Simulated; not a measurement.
The reference is VBiO$_{4}$ (space group I4_1/a, No. 88; a = 5.1660 Å, c = 11.7795 Å). Axes: x, y, z lie along a, b, c of the conventional cell.

All numbers come from plane-wave PAW DFT at the PBE level (unnamed code 420 eV), spin-orbit coupling left out, earlier PAW set.

It is then changed as follows: uniaxial strain ε_zz = −4.31 %, all other strain components held at zero; the atoms relax in the strained cell.

Predict the stress tensor and what it implies for the stiffness.

Stress of the strained cell less that of the base (GPa, compression positive):
```
   4.46    0.00    0.00
   0.00    4.46    0.00
   0.00    0.00    8.13
```

Then −Δσ_ii/ε with ε = -0.0431 gives secant stiffness values (nonlinear terms included at this strain): C33 ≈ 189 GPa, C13 ≈ 103 GPa and C23 ≈ 103 GPa.

As a check, the harmonic strain energy −½ V₀ Δσ:ε is 14 meV/atom; the computed energy rise is 14 meV/atom.

Stability against distortions was not tested. Seeded moments were not kept for the base. All final runs are without spin polarisation.
